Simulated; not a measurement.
Starting structure for the (110) surface of CoSi in its 1x1 cell (cut with top plane Si, bottom plane Si), outermost plane spacing 0.40 Å in the ideal cut (one of several cuts of this face), with 2 Si a cell over the bulk's ratio.

```yaml
crystal:
  lattice:
    - [4.43040, 0.00000, 0.00000]
    - [0.00000, 6.26554, 0.00000]
    - [0.00000, 0.00000, 26.00000]
  atoms:
    - { symbol: Si, position: [0.84318, 0.50000, 0.31159] }
    - { symbol: Si, position: [0.34318, 0.25000, 0.32693] }
    - { symbol: Co, position: [0.85499, 0.14501, 0.34939] }
    - { symbol: Si, position: [0.15682, 0.84318, 0.34939] }
    - { symbol: Co, position: [0.64501, 0.75000, 0.37469] }
    - { symbol: Co, position: [0.14501, 0.50000, 0.38433] }
    - { symbol: Co, position: [0.35499, 0.10499, 0.40963] }
    - { symbol: Si, position: [0.65682, 0.40682, 0.40963] }
    - { symbol: Si, position: [0.84318, 0.00000, 0.43209] }
    - { symbol: Si, position: [0.34318, 0.75000, 0.44742] }
    - { symbol: Co, position: [0.85499, 0.64501, 0.46988] }
    - { symbol: Si, position: [0.15682, 0.34318, 0.46988] }
    - { symbol: Co, position: [0.64501, 0.25000, 0.49518] }
    - { symbol: Co, position: [0.14501, 0.00000, 0.50482] }
    - { symbol: Co, position: [0.35499, 0.60499, 0.53012] }
    - { symbol: Si, position: [0.65682, 0.90682, 0.53012] }
    - { symbol: Si, position: [0.84318, 0.50000, 0.55258] }
    - { symbol: Si, position: [0.34318, 0.25000, 0.56791] }
    - { symbol: Co, position: [0.85499, 0.14501, 0.59037] }
    - { symbol: Si, position: [0.15682, 0.84318, 0.59037] }
    - { symbol: Co, position: [0.64501, 0.75000, 0.61567] }
    - { symbol: Co, position: [0.14501, 0.50000, 0.62531] }
    - { symbol: Co, position: [0.35499, 0.10499, 0.65061] }
    - { symbol: Si, position: [0.65682, 0.40682, 0.65061] }
    - { symbol: Si, position: [0.84318, 0.00000, 0.67307] }
    - { symbol: Si, position: [0.34318, 0.75000, 0.68841] }
```

All values below come from PBE (plane waves to 420 eV, PAW).

Set-up: 26 atoms, Co12Si14, 9.8 Å thick at the start (thin: gaps and levels are the slab's own); mesh 9x6x1; 0.1 eV smearing; dipole correction on; all atoms relaxed; held to the start's symmetry, so lower structures may exist; no spin (magnetic order not tried), no spin-orbit, no U.

Which atoms move most when this structure relaxes, how far, and what energy is gained?

the energy falls by 0.43 eV. Moves over a fifth of the largest (Å, atoms counted from 1; the mean position of all atoms stays put, so the slab's inner atoms shift by about 0.05 Å along +x as the outermost Si go the other way, and a Δx of that size is mostly this common shift):

```json
[
 {"atom": "Si1", "Δx": "-0.40", "Δy": "-0.02", "Δz": "0.02"},
 {"atom": "Si26", "Δx": "-0.40", "Δy": "0.02", "Δz": "-0.02"},
 {"atom": "Si2", "Δx": "0.05", "Δy": "-0.22", "Δz": "0.03"},
 {"atom": "Si25", "Δx": "0.05", "Δy": "0.22", "Δz": "-0.03"},
 {"atom": "Co6", "Δx": "0.05", "Δy": "-0.01", "Δz": "-0.11"},
 {"atom": "Co21", "Δx": "0.05", "Δy": "0.01", "Δz": "0.11"},
 {"atom": "Co7", "Δx": "0.06", "Δy": "-0.01", "Δz": "0.07"},
 {"atom": "Co19", "Δx": "0.06", "Δy": "0.01", "Δz": "-0.07"}
]
```

Path of the relaxation:

```csv
step,E − E_final (eV),largest force component (eV/Å)
1,0.426,0.569
2,0.280,0.474
3,0.046,0.188
4,0.005,0.082
6,0.000,0.033
7,0.000,0.010
```
